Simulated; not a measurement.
Base system: CaF$_{2}$ in the fluorite structure (space group Fm-3m, No. 225; a = 5.4205 Å). Axes: x, y, z lie along the cube axes.

All numbers come from PBEsol/PAW, scalar-relativistic without spin-orbit coupling.

Strains are applied to the cell and any free atomic positions relax.

One change was made to it. Results:

```csv
quantity,base,after
"pressure (mean of the normal stresses, compression positive)",0.0 kbar,45.5 kbar
energy relative to the base (free energy F),0 meV/atom,+16 meV/atom
```

Problem. Which of these changes matches the shifts?
A) strain tensor (xx, yy, zz, yz, xz, xy) = (−0.72, −0.90, +0.34, +0.46, −0.79, +0.24) %
B) uniaxial strain ε_xx = −2.60 %
C) uniaxial strain ε_xx = −4.61 %

Solution. C, uniaxial strain ε_xx = −4.61 %. For comparison, the energy relative to the base in the other runs: uniaxial strain ε_xx = −2.60 % gives +4.9 meV/atom; strain tensor (xx, yy, zz, yz, xz, xy) = (−0.72, −0.90, +0.34, +0.46, −0.79, +0.24) % gives +1.6 meV/atom.

No phonon test of stability was made. The base started in Pca2_1 and relaxed to Fm-3m at this level.
